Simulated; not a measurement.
Start from MgTe in the zinc blende structure (space group F-43m, No. 216; a = 6.439 Å). Axes: x, y, z lie along the cube axes.

All numbers come from PBEsol (PAW, no spin-orbit coupling).

Before the change:

- Band gap: 2.35 eV

The change: tensile biaxial strain of 0.42 % in the plane normal to [111], as in epitaxy on a mismatched substrate; the out-of-plane cell vector and the atoms relax.

How does this affect the out-of-plane strain?

The out-of-plane strain comes out as -0.37 %.

What happens to the band gap?

The band gap decreases by 0.053 eV, from 2.35 eV to 2.29 eV.

With Te present, leaving out spin-orbit coupling can change the band edges. No phonon test of stability was made.
